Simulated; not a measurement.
A hypothetical phase is included: elements placed on a structure type, which no database files for this compound.

By PBEsol, the system below comes out a metal.

# Open channels of Ni (Pm-3m, simple cubic, 1 atom a cell, 12.3 Å³ an atom, -3 GPa at this level) against energy

Calculation: PBEsol (plane waves, PAW).

Direction: normal of (001); mesh across the current 40×40; rigid bands, no spin-orbit coupling. The ferromagnetic order is imposed.

```
E − E_F (eV)  G/A (10¹⁵ S/m²)
------------  ---------------
-1.5                      1.6
-1.3                      1.9
-1.1                      1.9
-0.9                      2.5
-0.7                      2.5
-0.5                      2.2
-0.3                        ?
-0.1                      2.2
0.1                       2.1
0.3                       1.7
0.5                       1.3
0.7                       1.3
0.9                       1.2
1.1                       1.0
1.3                       1.0
1.5                       1.0
```

**Question.** What belongs in the gaps?

**Answer.** 
- -0.3, G/A (10¹⁵ S/m²): 2.4
